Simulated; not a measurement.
Base system: RuB2 (space group Pmmn, No. 59; a = 2.849 Å, b = 4.626 Å, c = 4.024 Å). Axes: x, y, z lie along a, b, c of the conventional cell.

Calculations: DFT with PBEsol, PAW potentials and a 420 eV plane-wave cutoff, spin-orbit coupling left out.

Base values:

```
Property                        Result
-----------------------------  -------
Shortest interatomic distance  1.815 Å
Pressure                       0.0 GPa
Band gap                          zero
```

Now apply this change: the cell is stretched by 0.27 % along y with no lateral relaxation, atoms relaxed at fixed cell.

### Question
What happens to the shortest interatomic distance, pressure, band gap and energy relative to the base?

### Answer
The shortest interatomic distance grows by 0.004 Å, from 1.815 Å to 1.819 Å; the pressure (mean of the normal stresses, compression positive) goes from zero to -0.8 GPa; the band gap remains zero; the energy is nearly the same.

Without a gap, meshes like the base's 16×10×12 leave anisotropic stresses uncertain by several tenths of a GPa, and small strain energies with them. The cells carry an imposed strain or load. No phonon test of stability was made. The final runs are not spin-polarised.
